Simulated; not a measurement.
Bond-angle distributions (per cent of the angles at each element, bins of 10° from 50° up; smaller angles count towards the total but aren't listed, so a column can fall short of 100) of a relaxed model of amorphous Hf$_{18}$O$_{37}$Na$_{2}$ at 8.64 g/cm³. These are PBE, scalar-relativistic without spin-orbit coupling (plane waves to 420 eV, PAW) values and carry that method's errors.

A CHGNet melt-quench gave the starting glass, which DFT then relaxed. O atoms were pushed apart under 1.9 Å during the dynamics, to hinder bonds among them. The hot cell started wider than the set density and was brought back towards it in steps. It is the lowest in DFT energy of 2 quenches. It is a model cell: composition and starting density were chosen by hand, and all elements were melted together. No dispersion term was used. Its density started from a set value of 8.64 and ended at 8.64 g/cm³. The simulated quench (nominally 450 K/ps over its main leg) is rapid and tends to freeze in more defects than a deposited or slowly cooled glass has. A cell of this size samples the disorder only roughly. The volume was held where the preparation left it and the shape relaxed, at a PBE pressure of 0.6 GPa. Stress components on the final sampling reach 0.6 GPa.

Neighbours within Hf-Hf 3.34 Å, Hf-O 2.72 Å, Hf-Na 3.50 Å, O-O 1.58 Å, O-Na 2.78 Å, Na-Na 3.65 Å count as bonded. Two cations that share two anions don't count as bonded, nor two that share one unless they lie closer than Hf-Hf 3.25 Å, Hf-Na 3.40 Å, Na-Na 3.55 Å.

```json
[
 {"angle (°)": "50-60", "at Hf": "0", "at O": "0", "at Na": "2"},
 {"angle (°)": "60-70", "at Hf": "7", "at O": "0", "at Na": "10"},
 {"angle (°)": "70-80", "at Hf": "21", "at O": "1", "at Na": "14"},
 {"angle (°)": "80-90", "at Hf": "15", "at O": "5", "at Na": "10"},
 {"angle (°)": "90-100", "at Hf": "15", "at O": "22", "at Na": "14"},
 {"angle (°)": "100-110", "at Hf": "8", "at O": "31", "at Na": "7"},
 {"angle (°)": "110-120", "at Hf": "6", "at O": "9", "at Na": "7"},
 {"angle (°)": "120-130", "at Hf": "6", "at O": "12", "at Na": "7"},
 {"angle (°)": "130-140", "at Hf": "6", "at O": "10", "at Na": "5"},
 {"angle (°)": "140-150", "at Hf": "5", "at O": "5", "at Na": "10"},
 {"angle (°)": "150-160", "at Hf": "7", "at O": "5", "at Na": "2"},
 {"angle (°)": "160-170", "at Hf": "3", "at O": "0", "at Na": "2"},
 {"angle (°)": "170-180", "at Hf": "0", "at O": "1", "at Na": "2"}
]
```

They go with these counts of neighbours within the cut-offs, cation contacts included: Hf mean 6.4, most often 7; O mean 3.3, most often 3; Na mean 7.0, most often 7.
